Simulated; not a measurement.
Consider the following.

```yaml
crystal:
  lattice:
    - [0.00000, 2.96333, 3.02260]
    - [2.96333, 0.00000, 3.02260]
    - [2.96333, 2.96333, 0.00000]
  atoms:
    - { symbol: Cd, position: [0.00000, 0.00000, 0.00000] }
    - { symbol: S, position: [0.25000, 0.25000, 0.25000] }
```

No spin polarisation.

Level of theory: PBE/PAW, without spin-orbit coupling. Γ-centred 10×10×10 mesh, Fermi–Dirac width 0.05 eV.

Task: What is the computed electron mass?

Result: 0.11 mₑ (at Γ).

Task: What is the computed gap character?

Result: Direct at Γ.

The cells carry an imposed strain or load. Masses are band curvatures over ±0.01 Å⁻¹ around the edge. Stability against distortions was not tested. The cell was made from CdS in the zinc blende structure (space group F-43m, No. 216) by this change: uniaxial strain ε_zz = +2.00 %.
